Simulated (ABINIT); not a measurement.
Input and output of a self-consistent single point for Li2O (Fm-3m, 3 atoms in the cell) (ABINIT).

Level of theory: PBE, norm-conserving pseudopotentials (PseudoDojo nc-sr-05 PBE standard) (plane waves; ABINIT).

The change in words: lattice scaled by 0.98. Reference geometry:
```xyz
3
Lattice="0.0000 2.2808 2.2808 2.2808 0.0000 2.2808 2.2808 2.2808 0.0000" Properties=species:S:1:pos:R:3 pbc="T T T"
Li     3.4212     3.4212     3.4212
Li     1.1404     1.1404     1.1404
O      0.0000     0.0000     0.0000
```

Reference input (self-consistent single point, DFT, PBE, plane waves, norm-conserving pseudopotentials (PseudoDojo nc-sr-05 PBE standard)): pseudos = [Li.upf, O.upf]; ecut = 1143 eV; occopt = 3; tsmear = 0.02 eV; ngkpt = 6 6 6; nshiftk = 1; shiftk = 0 0 0; potentials = PseudoDojo nc-sr-05 PBE standard; nband = 11; kptopt = 1; nstep = 80; toldfe = 1e-09 Ha. This run's input differs from it in these lines:

```diff
@@ -5,5 +5,5 @@
 rprim
-        -0.0000000000    2.2807830000    2.2807830000
-         2.2807830000   -0.0000000000    2.2807830000
-         2.2807830000    2.2807830000   -0.0000000000
+        -0.0000000000    2.2351670000    2.2351670000
+         2.2351670000   -0.0000000000    2.2351670000
+         2.2351670000    2.2351670000   -0.0000000000
 natom 3
```

Output, abridged:

```
--- !BeginCycle
solver: {iscf: 7, nstep: 80, nline: 4, wfoptalg: 0, }
tolerances: {toldfe: 1.00E-09, }
...

     iter   Etot(hartree)      deltaE(h)  residm     vres2
 ETOT  1  -30.928327612687    -3.093E+01 7.806E-02 5.591E+02
 ETOT  2  -30.889843561456     3.848E-02 1.140E-03 7.240E+02
 ETOT  3  -31.065713373583    -1.759E-01 5.340E-03 7.003E+00
 ETOT  4  -31.067033218377    -1.320E-03 2.095E-04 3.722E-01
 ETOT  5  -31.067067991110    -3.477E-05 7.550E-05 2.013E-02
 ETOT  6  -31.067071692215    -3.701E-06 7.458E-05 2.291E-03
 ETOT  7  -31.067071932156    -2.399E-07 1.317E-05 2.224E-05
 ETOT  8  -31.067071932942    -7.857E-10 1.542E-05 2.545E-07
 ETOT  9  -31.067071932944    -2.419E-12 2.805E-06 2.869E-08
 At SCF step    9, etot is converged :
  for the second time, diff in etot=  2.419E-12 < toldfe=  1.000E-09

 Cartesian components of stress tensor (hartree/bohr^3)
  sigma(1 1)= -3.30052730E-04  sigma(3 2)=  0.00000000E+00
  sigma(2 2)= -3.30052730E-04  sigma(3 1)=  0.00000000E+00
  sigma(3 3)= -3.30052730E-04  sigma(2 1)=  0.00000000E+00

 ----iterations are completed or convergence reached----

 reduced coordinates (array xred) for    3 atoms
       0.750000000000      0.750000000000      0.750000000000
       0.250000000000      0.250000000000      0.250000000000
       0.000000000000      0.000000000000      0.000000000000
 cartesian forces (eV/Angstrom) at end:
    1      0.00000000000000     0.00000000000000    -0.00000000000000
    2     -0.00000000000000    -0.00000000000000     0.00000000000000
   [... lines left out ...]
 Fermi (or HOMO) energy (hartree) =   0.07615   Average Vxc (hartree)=  -0.37043
   [... lines left out ...]
total_energy        : -3.10670719329440E+01
total_energy_eV     : -8.45378019773573E+02
band_energy         : -7.05918003929007E+00
...

-Cartesian components of stress tensor (GPa)         [Pressure=  9.7105E+00 GPa]
- sigma(1 1)= -9.71048495E+00  sigma(3 2)=  0.00000000E+00
- sigma(2 2)= -9.71048495E+00  sigma(3 1)=  0.00000000E+00
- sigma(3 3)= -9.71048495E+00  sigma(2 1)=  0.00000000E+00

 Calculation completed.
```

The run converged in 9 iterations. Against the reference run the free energy rises by 18.7 meV/atom, the pressure goes from 3.40 to 9.71 GPa and the gap on the mesh goes from 5.082 to 5.201 eV.

The starting cell comes from a database of computed structures (which also holds hypothetical and non-ambient phases and stackings), without a prior relaxation at this level. Its lattice was rescaled by a random factor within 2.5 % of one. For this run, on top of that: lattice scaled by 0.98. With a pressure of about 10 GPa the cell is away from its equilibrium volume at this level.
